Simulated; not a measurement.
AlAs under load (space group I-4m2), r2SCAN with spin-orbit coupling, rigid bands. Condition of this run: biaxial stress xx = yy = 2 GPa (compression positive) (the target of the relaxation). Band gap 1.58 eV, N_c = 1.18e19 cm⁻³ and N_v = 8.91e18 cm⁻³ at 300 K, conductivity masses along z (a = (0.00, 2.79, 2.88) Å; b = (2.79, 0.00, 2.88) Å; c = (2.79, 2.79, 0.00) Å) of 0.261 mₑ (electrons) and 0.664 mₑ (holes). Take k_BT = 0.02585 eV.

Problem. What built-in voltage has an abrupt junction with N_A = 1e16 and N_D = 1e18 cm⁻³, all dopants ionised?

Solution. V_bi = E_g/e − (k_BT/e) ln(N_c N_v/(N_A N_D)) = 1.58 − 0.02585 × 9.26 = 1.34 V, for the computed gap.

Problem. A film of it is 2 nm thick, with its normal along the direction named. Estimate the confinement energies in an infinite well.

Solution. ħ²π²/(2m t²) = 0.376 eV·nm²/(m/mₑ × t²) gives 360 meV for electrons and 142 meV for holes, so the gap would widen to about 2.08 eV. Finite barriers and nonparabolic bands lower this, and with several valleys or bands the heaviest mass along the normal sets the lowest level, not this average.

Problem. What thermal injection velocity √(2k_BT/πm) limits a ballistic channel along the direction named?

Solution. 1.05e7 cm/s for electrons and 6.60e6 cm/s for holes, a ratio of √(m_h/m_e) = 1.60, for dilute carriers.

Rigid bands with the computed gap; masses take one relaxation time for all states.
